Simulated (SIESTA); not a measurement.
Input and output of a self-consistent single point for ScAl (P4mm, 2 atoms in the cell) (SIESTA).

Method of the run: GGA PBEsol, numerical atomic orbitals TZDP, PseudoDojo PBEsol standard norm-conserving potentials (rewritten from UPF to PSML) run with SIESTA.

```xyz
2
Lattice="3.3805 0.0000 0.0000 0.0000 3.3805 0.0000 0.0000 0.0000 3.3805" Properties=species:S:1:pos:R:3 pbc="T T T"
Sc     1.6902     1.6902     1.7402
Al     0.0000     0.0000     0.0000
```

Reference input (self-consistent single point, DFT, GGA PBEsol, numerical atomic orbitals DZP, PseudoDojo PBEsol standard norm-conserving potentials (rewritten from UPF to PSML)): XC.functional = GGA; XC.authors = PBEsol; potentials = PseudoDojo PBEsol standard; PAO.BasisSize = DZP; PAO.EnergyShift = 0.01 Ry; MeshCutoff = 300 Ry; kgrid.MonkhorstPack = 4 4 4; OccupationFunction = FD; ElectronicTemperature = 100 meV; MaxSCFIterations = 150; SCF.Mixer.Method = Broyden; SCF.Mixer.Weight = 0.25. This run's input differs from it in these lines:

```diff
@@ -24,3 +24,3 @@
 XC.authors                   PBEsol
-PAO.BasisSize                DZP
+PAO.BasisSize                TZDP
 PAO.EnergyShift              0.01 Ry
```

The program printed (abridged):

```
reinit: Reading from file input.fdf

reinit: System Name: ScAl
reinit: System Label: scal

POLgen: Polarization orbital for state 3p
Split-norm parameter is too small, (degenerate 2nd zeta):   0.150000

Stopping Program from Node:    0
Stopping Program from Node:    0
```

The program stopped before any SCF iteration, while it built the basis of Al: TZDP asks for a second polarization orbital, which could not be split off at the split norm of 0.15. DZP has only one polarization orbital and doesn't need this step; the reference run converged.

The starting cell comes from a database of computed structures (which also holds hypothetical and non-ambient phases and stackings), without a prior relaxation at this level. Its lattice was rescaled by up to half a per cent. One atom was moved a little off its site on purpose.
